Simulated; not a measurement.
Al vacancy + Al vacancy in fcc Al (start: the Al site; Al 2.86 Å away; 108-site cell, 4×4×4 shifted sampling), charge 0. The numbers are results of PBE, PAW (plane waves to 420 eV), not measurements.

```yaml
total_energy_of_the_defect_cell: -56973.9217 eV
total_energy_of_the_perfect_cell: -58050.1206 eV
"μ(Al) in fcc Al, atoms added −2": -537.5045 eV
"Δμ(Al), host crystal and elements as references": 0.000 eV
```

### Question
Work out the formation energy.

### Answer
E_f = E(defect) − E(perfect) − Σ n μ = 1076.199 − (1075.009) = 1.19 eV.
